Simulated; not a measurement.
A computed series for HgTe: element substitutions

Start from HgTe in the zinc blende structure (space group F-43m, No. 216).

```
HgTe
1.0
    0.00000     3.25510     3.25510
    3.25510     0.00000     3.25510
    3.25510     3.25510     0.00000
Te Hg
1 1
Direct
  0.25000   0.25000   0.25000
  0.00000   0.00000   0.00000
```

Each row replaces one element on all its sites; cell and atoms are relaxed.

The values are results of an electronic-structure code, PBEsol, PAW, cutoff 420 eV, without spin-orbit coupling, not measurements.

| variant | density | shortest interatomic distance |
|---|---|---|
| base | 7.90 g/cm³ | 2.819 Å |
| Te → Cr | 7.35 g/cm³ | 2.646 Å |
| Te → I | 6.10 g/cm³ | 3.071 Å |
| Te → S | 7.62 g/cm³ | 2.544 Å |
| Te → Mo | 9.54 g/cm³ | 2.560 Å |

The magnetic state is the one reached from the starting moments; the real material's order can differ, and small cells can't hold many antiferromagnetic ones. Whether these cells are dynamically stable was not tested. As relaxed here, CrHg, HgI and HgMo are hypothetical phases, not in the database extracts checked. Spin-polarised in the final run: CrHg; the other runs are not. An odd electron count without spin: HgI. HgMo has a high density of states at the Fermi level and may be magnetic at this level.
